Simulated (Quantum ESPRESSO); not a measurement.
Input and output of a self-consistent single point for Ni₃Sn (Fm-3m, 4 atoms in the cell) (Quantum ESPRESSO)

Method of the run: LDA (PZ), PSlibrary PAW (LDA) pseudopotentials (plane waves; Quantum ESPRESSO 7.5).

This input was run:

```fortran
&CONTROL
    calculation = 'scf'
    outdir = './out'
    pseudo_dir = './'
    tprnfor = .true.
    tstress = .true.
/
&SYSTEM
    ibrav = 0
    nat = 4
    ntyp = 2
    ecutwfc = 55
    ecutrho = 330
    occupations = 'smearing'
    smearing = 'fermi-dirac'
    degauss = 0.0073499
/
&ELECTRONS
    conv_thr = 1.0d-9
/
ATOMIC_SPECIES
Ni    58.6934  Ni.pz-n-kjpaw_psl.1.0.0.UPF
Sn   118.7100  Sn.pz-dn-kjpaw_psl.1.0.0.UPF
ATOMIC_POSITIONS {crystal}
Ni    0.5000000000    0.5000000000    0.5000000000
Ni    0.2500000000    0.2500000000    0.2500000000
Ni    0.7500000000    0.7500000000    0.7500000000
Sn    0.0000000000    0.0000000000    0.0000000000
K_POINTS {automatic}
5 5 5  0 0 0
CELL_PARAMETERS {bohr}
   0.0000000000     5.5246766863     5.5246766863
   5.5246766863     0.0000000000     5.5246766863
   5.5246766863     5.5246766863     0.0000000000
```

Log, with long lists cut:

```
     file Ni.pz-n-kjpaw_psl.1.0.0.UPF: wavefunction(s)  4S 3D renormalized
     file Sn.pz-dn-kjpaw_psl.1.0.0.UPF: wavefunction(s)  5S 5P 4D renormalized
     Message from routine setup:
     using ibrav=0 with symmetry is DISCOURAGED, use correct ibrav instead
     G-vector sticks info
     --------------------
     sticks:   dense  smooth     PW     G-vecs:    dense   smooth      PW
     Sum        1393     925    271                34327    18643    2975

     bravais-lattice index     =            0
     lattice parameter (alat)  =       7.8131  a.u.
     unit-cell volume          =     337.2489 (a.u.)^3
     number of atoms/cell      =            4
     number of atomic types    =            2
     number of electrons       =        44.00
     number of Kohn-Sham states=           26
     kinetic-energy cutoff     =      55.0000  Ry
     charge density cutoff     =     330.0000  Ry
     scf convergence threshold =      1.0E-09
     mixing beta               =       0.7000
     number of iterations used =            8  plain     mixing
     Exchange-correlation= SLA  PZ   NOGX NOGC
                           (   1   1   0   0   0   0   0)

     crystal axes: (cart. coord. in units of alat)
               a(1) = (   0.000000   0.707107   0.707107 )
               a(2) = (   0.707107   0.000000   0.707107 )
               a(3) = (   0.707107   0.707107   0.000000 )

     reciprocal axes: (cart. coord. in units 2 pi/alat)
               b(1) = ( -0.707107  0.707107  0.707107 )
               b(2) = (  0.707107 -0.707107  0.707107 )
               b(3) = (  0.707107  0.707107 -0.707107 )

     ./Ni.pz-n-kjpaw_psl.1.0.0.UPF
     Pseudo is Projector augmented-wave + core cor, Zval = 10.0
     Shape of augmentation charge: PSQ
     Using radial grid of 1195 points,  6 beta functions with:
     Q(r) pseudized with 0 coefficients

     ./Sn.pz-dn-kjpaw_psl.1.0.0.UPF
     Pseudo is Projector augmented-wave + core cor, Zval = 14.0
     Shape of augmentation charge: PSQ
     Using radial grid of 1243 points,  6 beta functions with:
     Q(r) pseudized with 0 coefficients

     atomic species   valence    mass     pseudopotential
     Ni               10.00    58.69340     Ni( 1.00)
     Sn               14.00   118.71000     Sn( 1.00)

     48 Sym. Ops., with inversion, found

   Cartesian axes

     site n.     atom                  positions (alat units)
         1        Ni     tau(   1) = (   0.7071068   0.7071068   0.7071068  )
         2        Ni     tau(   2) = (   0.3535534   0.3535534   0.3535534  )
         3        Ni     tau(   3) = (   1.0606602   1.0606602   1.0606602  )
         4        Sn     tau(   4) = (   0.0000000   0.0000000   0.0000000  )

     number of k points=    10  Fermi-Dirac smearing, width (Ry)=  0.0073
                       cart. coord. in units 2pi/alat
        k(    1) = (   0.0000000   0.0000000   0.0000000), wk =   0.0160000
        k(    2) = (   0.1414214   0.1414214  -0.1414214), wk =   0.1280000
        k(    3) = (   0.2828427   0.2828427  -0.2828427), wk =   0.1280000
   [... 7 lines left out ...]

     Dense  grid:    34327 G-vectors     FFT dimensions: (  45,  45,  45)

     Smooth grid:    18643 G-vectors     FFT dimensions: (  40,  40,  40)

     Initial potential from superposition of free atoms

     starting charge      43.9983, renormalised to      44.0000

     Self-consistent Calculation

     iteration #  1     ecut=    55.00 Ry     beta= 0.70
     Davidson diagonalization with overlap
     ethr =  1.00E-02,  avg # of iterations =  2.3

     total energy              =    -973.28169559 Ry
     estimated scf accuracy    <       0.72000511 Ry

     iteration #  2     ecut=    55.00 Ry     beta= 0.70
     Davidson diagonalization with overlap
     ethr =  1.64E-03,  avg # of iterations =  4.7

     total energy              =    -972.97623995 Ry
     estimated scf accuracy    <       6.56735083 Ry

     iteration #  3     ecut=    55.00 Ry     beta= 0.70
     Davidson diagonalization with overlap
     ethr =  1.64E-03,  avg # of iterations =  3.4

     total energy              =    -973.71412124 Ry
     estimated scf accuracy    <       1.23864867 Ry

   [... 8 blocks of this kind left out ...]

     iteration # 12     ecut=    55.00 Ry     beta= 0.70
     Davidson diagonalization with overlap
     ethr =  2.09E-11,  avg # of iterations =  4.8

     total energy              =    -973.81749371 Ry
     estimated scf accuracy    <          1.9E-09 Ry

     iteration # 13     ecut=    55.00 Ry     beta= 0.70
     Davidson diagonalization with overlap
     ethr =  4.42E-12,  avg # of iterations =  2.2

     End of self-consistent calculation

          k = 0.0000 0.0000 0.0000 (  2277 PWs)   bands (ev):

    -6.2539  -6.2539  -6.2539  -6.1838  -6.1838   3.4036  11.2298  11.2298
    11.2298  11.7774  11.7774  12.7038  12.7038  12.7038  14.0519  14.0519
    14.0519  14.2705  14.2705  14.3538  14.3538  18.5705  19.1727  19.1727
    19.1727  20.2713

          k = 0.1414 0.1414-0.1414 (  2319 PWs)   bands (ev):

    -6.2544  -6.2495  -6.2495  -6.1818  -6.1818   3.9285  10.5301  11.1754
    11.1754  12.0499  12.0499  12.5461  12.6412  12.6412  13.5393  13.7670
    13.7670  14.2958  14.2958  14.3500  14.3500  16.4417  18.5325  18.5325
    18.7735  20.2759

   [... 8 blocks of this kind left out ...]

     the Fermi energy is    14.9289 ev

!    total energy              =    -973.81749371 Ry
     estimated scf accuracy    <          1.1E-11 Ry
     smearing contrib. (-TS)   =      -0.00917483 Ry
     internal energy E=F+TS    =    -973.80831888 Ry

     The total energy is F=E-TS. E is the sum of the following terms:
     one-electron contribution =     -55.80588851 Ry
     hartree contribution      =      89.04542192 Ry
     xc contribution           =    -170.83891309 Ry
     ewald contribution        =    -322.82630344 Ry
     one-center paw contrib.   =    -513.38263575 Ry

     convergence has been achieved in  13 iterations

     Forces acting on atoms (cartesian axes, Ry/au):

     atom    1 type  1   force =     0.00000000    0.00000000   -0.00000000
   [... zero for the other atoms too ...]

     Total force =     0.000000     Total SCF correction =     0.000000

          total   stress  (Ry/bohr**3)                   (kbar)     P=      -60.14
  -0.00040880  -0.00000000  -0.00000000          -60.14       -0.00       -0.00
  -0.00000000  -0.00040880  -0.00000000           -0.00      -60.14       -0.00
  -0.00000000  -0.00000000  -0.00040880           -0.00       -0.00      -60.14

   JOB DONE.
```

The run converged in 13 iterations.

The starting cell comes from a database of computed structures (which also holds hypothetical and non-ambient phases and stackings), without a prior relaxation at this level. Its lattice was rescaled by up to half a per cent. Spin polarisation is off. With a pressure of about -6 GPa the cell is away from its equilibrium volume at this level.

Cost on one core of a shared machine: roughly 30 s.
